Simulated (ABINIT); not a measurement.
**Equation of state of AlB2-type MgB2 (space group 191): energy against volume (ABINIT, PBE)**

```
MgB2
1.0
    3.03506     0.00000     0.00000
   -1.51753     2.62844     0.00000
    0.00000     0.00000     3.45741
Mg B
1 2
Direct
  0.00000   0.00000   0.00000
  0.66667   0.33333   0.50000
  0.33333   0.66667   0.50000
```

Method: PBE, norm-conserving pseudopotentials (PseudoDojo nc-sr-05 PBE standard) (plane waves; ABINIT). Settings: pseudos = [Mg.upf, B.upf]; ecut = 1497 eV; ixc = 11; occopt = 3; tsmear = 0.05 eV; ngkpt = 19 19 14; nshiftk = 1; shiftk = 0 0 0; potentials = PseudoDojo nc-sr-05 PBE standard; nband = 13; kptopt = 1; nstep = 80; toldfe = 1e-09 Ha. The cell above is the first row's. The rows scale it uniformly. In all rows fractional positions and the k mesh are held. E is the free energy at the stated smearing, counted from the lowest row.

```
V (Å^3/atom)  E (meV/atom)
------------  ------------
9.194                    ?
9.394                 2.33
9.594                 0.00
9.793                 1.65
9.993                 6.91
10.193               15.45
10.393               26.99
10.593               41.25
10.793               57.96
```

### Question
Fit E against V with the third-order Birch-Murnaghan form, a cubic in V^(-2/3), and predict the withheld value at V = 9.194.

### Answer
With u = V^(-2/3) - 0.214, the rows have u = 0.010612, 0.007479, 0.004469, 0.001544, -0.001285, -0.004023, -0.006674, -0.009243. Least squares gives E = 11.149 - 3076.87·u + 213465·u² - 173597·u³. Residuals (row less fit): 0.001, -0.005, 0.004, 0.003, -0.006, -0.003, 0.006, -0.003; standard error 0.006 (degrees of freedom: 4). Its minimum lies at u = 0.007271, so V0 = (0.221271)^(-3/2) = 9.608. There d²E/du² = 419400 and d³E/du³ = -1042000, so B0 = (4/9) × 9.608^(-7/3) × 419400 × 0.160218 = 152 GPa (the last factor turns the table's units into GPa), and B0' = 4 + (2/3) × 0.221271 × (-1042000)/419400 = 3.6. The program's pressures in the fitted runs (not shown) pass through zero at V = 9.61, 0.00 % from this V0. At the withheld row, u = 0.013858, so E = 11.149 - 3076.87 × 0.013858 + 213465 × 0.013858² - 173597 × 0.013858³ = 9.042 meV/atom. The calculation gives 9.05 meV/atom, 0.008 meV/atom above the prediction (under 0.05 % of the range of E in the table). The row lies outside the fitted rows, so this is an extrapolation. From the scatter of the fitted rows alone, a prediction at this place has a standard error of 0.017 meV/atom, so the miss is 0.5 times that.

Carrying the step between the two nearest rows on in a straight line would have given 4.66, off by 4.39; series whose last step already gives the withheld value aren't shown. The scan was laid around a cell of about the measured size, scaled by a guess for this functional; axis ratios and inner coordinates come from that cell. The runs keep the symmetry of the cell, so they don't test it for distortions. The shape of the cell and the inner coordinates aren't relaxed, so V0 and B0 belong to this uniform scaling; a relaxed crystal lies no higher in energy and is usually softer. Cutoffs and mesh are single choices, not tested for convergence of this quantity. Series with a scatter that would blur these digits, or in which a gap closes, are not shown. Nor are scans whose minimum lies at an end fitted in this form.
